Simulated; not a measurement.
Response to strain in KMgF3

Take KMgF₃ in the cubic perovskite structure (space group Pm-3m, No. 221) as the base.

```
CELL_PARAMETERS angstrom
      4.05412     0.00000     0.00000
      0.00000     4.05412     0.00000
      0.00000     0.00000     4.05412
ATOMIC_POSITIONS crystal
  K  0.00000 0.00000 0.00000
  Mg 0.50000 0.50000 0.50000
  F  0.50000 0.00000 0.50000
  F  0.00000 0.50000 0.50000
  F  0.50000 0.50000 0.00000
```

Cartesian axes are those of the cell as printed.

Strains are applied to the cell and any free atomic positions relax.

Computed with PBE, without spin-orbit coupling.

Notes on the quantities. pressure: mean of the normal stresses, compression positive.

```csv
variant,pressure,smallest direct gap,volume per atom
base,0.01 GPa,7.28 eV,13.33 Å³
uniaxial strain ε_zz = +0.60 %,(withheld),7.24 eV,13.41 Å³
uniaxial strain ε_zz = +1.20 %,(withheld),7.19 eV,13.49 Å³
uniaxial strain ε_zz = +1.80 %,-1.10 GPa,7.15 eV,13.57 Å³
uniaxial strain ε_zz = +2.40 %,(withheld),7.11 eV,13.65 Å³
uniaxial strain ε_zz = +3.00 %,-1.75 GPa,7.06 eV,13.73 Å³
```

Question: Some entries are withheld; estimate them.

Answer: 
- uniaxial strain ε_zz = +0.60 %, pressure: -0.38 GPa
- uniaxial strain ε_zz = +1.20 %, pressure: -0.75 GPa
- uniaxial strain ε_zz = +2.40 %, pressure: -1.43 GPa

Whether these cells are dynamically stable was not tested.
